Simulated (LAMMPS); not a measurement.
LAMMPS 22 Jul 2025, classical MD, Born-Mayer-Huggins in the Tosi-Fumi form: NaCl, 10648 atoms.

task: MD, nve
potential: Born-Mayer-Huggins in the Tosi-Fumi form
copies of the repeat unit: 11×11×11
shape (slab and sphere leave vacuum in the box): bulk
steps: 200
timestep: 2 fs
neighbor skin: 2 Å
neigh_modify: every 1 delay 0 check yes
thermo: 50
kspace_style: pppm
pair cutoff: 12 Å
newton: on (default)
atom_modify sort (bins of 2 Å where set): 1000 (default)
comm_style: brick (default)
box: 62.0 × 62.0 × 62.0 Å
start: generated rock salt lattice, warmed in an untimed run

All runs start from one configuration, warmed at this fixed volume for 1000 steps under a thermostat at 300 K. The reference run has a mean temperature of 298 K and a mean pressure of 0.6 GPa.

Yardstick: the run with kspace_accuracy = 1e-08, kspace_modify order 7, which is not proven converged either. Each setting ran once; only counts and results are compared.

Measured:

| setting | k-space grid | energy against the reference | difference in forces on 48 atoms (largest component) |
|---|---|---|---|
| the reference | 108×108×108 | — | — |
| kspace_accuracy = 1e-06, kspace_modify order 5 diff ik (default) | 80×80×80 | under 0.001 meV/atom | 0.017 meV/Å |
| kspace_accuracy = 1e-05, kspace_modify order 5 diff ik (default) | 48×48×48 | −0.0022 meV/atom | 0.18 meV/Å |
| kspace_accuracy = 0.0001, kspace_modify order 5 diff ik (default) | 30×30×30 | +0.0077 meV/atom | 1.2 meV/Å |
| kspace_accuracy = 0.001, kspace_modify order 5 diff ik (default) | 18×18×18 | +0.15 meV/atom | 10 meV/Å |
| kspace_accuracy = 0.01, kspace_modify order 5 diff ik (default) | 12×12×12 | −0.41 meV/atom | 42 meV/Å |

Task: Predict the row for kspace_accuracy = 0.1, kspace_modify order 5 diff ik (default).

Result: k-space grid: 3×3×3; energy against the reference: −310 meV/atom; difference in forces on 48 atoms (largest component): 540 meV/Å. Total energies are compared; such shifts often cancel in part in energy differences. Energies and forces are those of the first step; by LAMMPS's own estimate the reference reaches a relative force accuracy of 1e-07.
